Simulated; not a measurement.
**KF, response to strain**

The parent structure is KF in the rock salt structure (space group Fm-3m, No. 225; a = 5.4207 Å). Axes: x, y, z lie along the cube axes.

Strains are applied to the cell and any free atomic positions relax; under biaxial strain the out-of-plane vector relaxes too.

Computed with DFT with PBE, PAW potentials and a 420 eV plane-wave cutoff, no SOC.

Candidates:
(a) biaxial strain +0.83 %, plane normal [111], relaxed out of plane
(b) biaxial strain −0.83 %, plane normal [111], relaxed out of plane
(c) biaxial strain +2.50 %, plane normal [111], relaxed out of plane

Base values:

Band gap: 5.96 eV

Problem. Order them by band gap, lowest first.

Solution. (c) biaxial strain +2.50 %, plane normal [111], relaxed out of plane (5.79 eV), (a) biaxial strain +0.83 %, plane normal [111], relaxed out of plane (5.90 eV), (b) biaxial strain −0.83 %, plane normal [111], relaxed out of plane (6.00 eV)

No phonon test of stability was made.
